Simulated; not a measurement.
Consider HfN in the rock salt structure (space group Fm-3m, No. 225; relaxed with 0.1 eV smearing).

```
CELL_PARAMETERS angstrom
      0.00000     2.27408     2.27408
      2.27408     0.00000     2.27408
      2.27408     2.27408     0.00000
ATOMIC_POSITIONS crystal
  Hf 0.00000 0.00000 0.00000
  N  0.50000 0.50000 0.50000
```

Cartesian axes are those of the cell as printed.

Method: PBE (plane waves to 420 eV, PAW, spin-orbit coupling left out).

Strains are applied to the cell and any free atomic positions relax; under biaxial strain the out-of-plane vector relaxes too.

One change was made to it. Results:

```tsv
quantity	base	after
energy relative to the base (free energy F)	0 meV/atom	+47 meV/atom
pressure (mean of the normal stresses, compression positive)	0.0 GPa	15.5 GPa
```

Which of these changes matches the shifts?
A) biaxial strain −3.00 %, plane normal [001], relaxed out of plane
B) biaxial strain +2.50 %, plane normal [001], relaxed out of plane
C) biaxial strain −0.50 %, plane normal [001], relaxed out of plane
D) biaxial strain −2.00 %, plane normal [001], relaxed out of plane
E) biaxial strain −1.00 %, plane normal [001], relaxed out of plane

A, biaxial strain −3.00 %, plane normal [001], relaxed out of plane. For comparison, the energy relative to the base in the other runs: biaxial strain −0.50 %, plane normal [001], relaxed out of plane gives +1.2 meV/atom; biaxial strain −2.00 %, plane normal [001], relaxed out of plane gives +20 meV/atom; biaxial strain +2.50 %, plane normal [001], relaxed out of plane gives +27 meV/atom; biaxial strain −1.00 %, plane normal [001], relaxed out of plane gives +4.9 meV/atom.

Whether these cells are dynamically stable was not tested. All final runs are without spin polarisation. An odd electron count without spin: HfN.

The program is a code for electronic structure.
